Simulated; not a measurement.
A computed series for Mg2Si: pressure series

Take Mg2Si (space group Fm-3m, No. 225; a = 6.338 Å) as the base.

Cell and atoms are relaxed at each pressure.

Level of theory: r2SCAN (plane waves to 500 eV, PAW, without spin-orbit coupling).

```csv
case,band gap,density
base,0.45 eV,2.00 g/cm³
pressure −2 GPa,0.49 eV,1.93 g/cm³
pressure −1 GPa,0.47 eV,1.97 g/cm³
pressure 0.9 GPa,0.43 eV,2.03 g/cm³
pressure 2.1 GPa,0.41 eV,2.07 g/cm³
pressure 4.5 GPa,0.37 eV,2.14 g/cm³
pressure 9 GPa,0.29 eV,2.26 g/cm³
pressure 15 GPa,0.20 eV,2.40 g/cm³
pressure 22.5 GPa,0.10 eV,2.55 g/cm³
pressure 30 GPa,zero,2.68 g/cm³
```

Load acts through the strain it causes; cell and atoms are relaxed under it. Whether these cells are dynamically stable was not tested. No other phases were tried under pressure. All final runs are without spin polarisation. Gaps under 0.05 eV, about the width of the smearing, are given as zero. The zero or small gap of Mg2Si under pressure 9 GPa, Mg2Si under pressure 15 GPa, Mg2Si under pressure 22.5 GPa and Mg2Si under pressure 30 GPa can change with the level of theory.

The program is a first-principles code.
